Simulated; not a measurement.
A user runs the unnamed code on Sr2Y (Fd-3m, 6 atoms in the cell) and asks whether the run is sound. The aim is a self-consistent single point with DFT, PBE, plane waves, default PAW files.

Cell that was meant: a = 7.5235 Å, b = 7.5235 Å, c = 7.5235 Å, α = 60.00°, β = 60.00°, γ = 60.00°.

Part of the input:

Unnamed-code input:
```yaml
    kind: paw
scf:
  occupations:
    method: fixed
output:
  forces: true
  eigenvalues: true
```

Output, abridged:

```
WARN dft: RAYON_NUM_THREADS=1 ignored (pool sized by the plan → 1); use --threads N
Pseudopotentials: kind: paw
   [... lines left out ...]
Symmetry: 48 space group operations
Space group: Fd-3m (ITA 227), of the structure as read, at distance tolerance 6.7e-5 Å
k-points: 16 of 216
Initial density: superposition of atomic densities (neutral atoms: chi_scale 0, normalization atom), corrected by the library's trained network
Initial wavefunctions: pseudopotential atomic-orbital guess
Eigensolver: davidson
Functional: x = pbe(κ = 0.804, μ = 0.2195149727645171), c = pbe(β = 0.06672455060314922)
SCF iter   1: F=—  HF=-21871.109523 eV  |F-HF|=—  |Δ(HF+E_count)|=         —  Δρ=4.28e-3  dr2=2.02e-1  ethr=1.77e-3  ⟨swp⟩=5.6  Hψ=2384  notcnv=0  defer=49
all-band conjugate gradients solve this SCF's bands
   [... lines left out ...]
WARN: the bands overlap at the fill by count (31 filled at each k-point of a channel) …
SCF 1 converged in 7 iterations: F = -21871.094858 eV  dr2 = 5.22e-8
Free energy (F): -21871.094858 eV
Internal energy: -21871.094858 eV  (E = F + TS)
E sigma→0 (E₀):  -21871.094858 eV
Fermi energy:    5.819060 eV
--- Forces (eV/Å), atoms counted from 1 ---
  atom   1  Sr     0.00000000     0.00000000    -0.00000000
   [... zero for the other atoms too ...]
--- Stress (GPa, compression-positive) ---
       -1.277743       0.000000       0.000000
        0.000000      -1.277743      -0.000000
        0.000000       0.000000      -1.277743
  P = ⅓ Tr σ = -1.2777 GPa (-12.777 kbar)
  The stress holds the Pulay correction. Without it, at fixed plane waves, as pw.x and ABINIT print it: P = -1.2802 GPa
```

### Question
Is anything amiss in this input, and did it matter?

### Answer
The run is not sound. The fault is fixed (insulator-type) occupations in a metal. Fixed occupations assume a gap. Where bands overlap, the filling has to be decided k-point by k-point from a Fermi level. To fix it, use a smearing (or tetrahedra) with enough empty bands. The run converged in 7 iterations without an error; against the sound input the free energy goes up by 61.9 meV/atom and the pressure moves little (-1.21 to -1.28 GPa). Most of that energy change isn't harm done by the wrong filling: the smeared run's free energy holds a −TS term of -0.50 eV per cell, which fixed occupations lack. The energies at σ→0 lie closer, at -21871.095 eV (fixed) and -21871.216 eV (smeared) per cell. The full log also holds (shortened here): “WARN: iter 1: σ=0 fill of 31 bands saw a band overlap (occupied 5.8329 eV > unoccupied 5.4869 eV) — on an unconverged iterate often a transient of an (band_overlap_at_count)”.

The sound input it was made from differs as follows (other fixes are possible):
```diff
-    method: fixed
+    method: fermi_dirac
+    width: 0.1
```

With that input, the run converged in 7 iterations: free energy E − TS (on the zero of these files) -21871.4661 eV; Fermi level (on the code's own zero) 5.60 eV; pressure -1.21 GPa (DFT, PBE, plane waves, default PAW files).

On the sound input: the starting cell was generated: these elements placed on a structure prototype, without a prior relaxation; it need not be a known phase or ordering of this composition. Its lattice was rescaled by a random factor within 2.5 % of one. The unnamed code's pressure includes its estimate of the finite-basis (Pulay) stress.
